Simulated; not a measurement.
ZnS (zinc blende, lowered to Imm2 by the stress), the program with PBEsol with spin-orbit coupling, rigid bands: Condition of this run: uniaxial stress along [110] of 2 GPa (compression positive) (the target of the relaxation). band gap 2.02 eV, N_c = 1.83e18 cm⁻³ and N_v = 1.98e19 cm⁻³ at 300 K, conductivity masses along x (a = (-0.03, 2.65, 2.71) Å; b = (2.65, -0.03, 2.71) Å; c = (2.62, 2.62, 0.00) Å) of 0.180 mₑ (electrons) and 0.485 mₑ (holes). Take k_BT = 0.02585 eV.

What thermal injection velocity √(2k_BT/πm) limits a ballistic channel along x?

1.27e7 cm/s for electrons and 7.73e6 cm/s for holes, a ratio of √(m_h/m_e) = 1.64, for dilute carriers.

A film of it is 8 nm thick, with its normal along x. Estimate the confinement energies in an infinite well.

ħ²π²/(2m t²) = 0.376 eV·nm²/(m/mₑ × t²) gives 32.6 meV for electrons and 12.1 meV for holes, so the gap would widen to about 2.06 eV. Finite barriers and nonparabolic bands lower this, and with several valleys or bands the heaviest mass along the normal sets the lowest level, not this average.

Find the intrinsic carrier density and the intrinsic Fermi level.

n_i = √(N_c N_v) exp(−E_g/2k_BT) = 6.02e18 × exp(−39.07) = 6.5e1 cm⁻³. The level lies (k_BT/2) ln(N_v/N_c) = 31 meV from mid-gap (positive towards the conduction band). Each 0.1 eV added to the gap lowers n_i by a factor of 6.9.

Rigid, parabolic bands with the computed gap, which PBEsol makes much too small for ZnS, so the real intrinsic density is lower by many orders of magnitude; masses take one relaxation time for all states.
